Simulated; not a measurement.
We consider tetragonal perovskite PbTiO3, described by r²SCAN (plane waves, PAW).

Settings: plane-wave cutoff 560 eV, 10×10×8 k mesh (along the axes of the cell as run), Fermi–Dirac smearing 0.01 eV, no spin polarisation, scalar-relativistic PAW data made under PBE.

Computed at the level's own relaxed cell.

**Question.** Predict the smallest direct gap on the k points sampled, c axis length, lattice constant a, band gap and Γ–Γ gap.

**Answer.** 
- smallest direct gap on the k points sampled = 3.17 eV
- c axis length = 4.484 Å
- lattice constant a = 3.843 Å
- band gap = 2.15 eV
- Γ–Γ gap = 3.63 eV

Measured, for comparison: lattice parameter c 4.155 Å, lattice constant a 3.88 Å (0 K, extrapolated to 0 K; as tabulated in Zhang et al. (2017), arXiv:1702.04817). Computed (rounded) less measured: lattice parameter c +7.9 %, lattice constant a -1.0 %.

Note: the bulk modulus comes from volumes at which shape and atoms were relaxed.

Spin–orbit coupling is not included; with these elements it can move the gap by several tenths of an eV or more.

Computed values are for the static lattice.

Cost on a shared machine: roughly 40 core-minutes.
